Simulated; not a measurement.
System: MgTe (P6₃/mmc, No. 194, 4 atoms in the cell; start mp-1017510; a measured phase of this formula has another space group). Method: PBEsol (PAW).

Run with plane-wave cutoff 520 eV, 12×12×6 k mesh (along the axes of the cell as run), Fermi–Dirac smearing 0.01 eV, scalar-relativistic PAW data made under PBE.

Cell (relaxed with PBEsol):

MgTe is modelled in the hexagonal space group P6₃/mmc (No. 194), the NiAs type structure, Pearson symbol hP4. Lattice parameters: a = b = 4.179 Å, c = 6.816 Å, α = β = 90.00°, γ = 120.00°. Mg on 2a is coordinated by 6 Te at 2.954 Å (octahedral). Te on 2c has 6 Mg at 2.954 Å (trigonal prismatic). (Neighbours: up to the widest gap in distance over summed covalent radii, below 1.35, at either atom; cation-cation and far metal-metal contacts left out.)

Give the computed band gap and smallest direct gap on the k points sampled.


- band gap: 0.84 eV
- smallest direct gap on the k points sampled: 1.96 eV

Spin–orbit coupling is not included; with these elements it can move the gap by several tenths of an eV or more.

Computing time: around 30 core-seconds (rough).

A start named mp-… is a Materials Project structure, which need not be a measured phase.
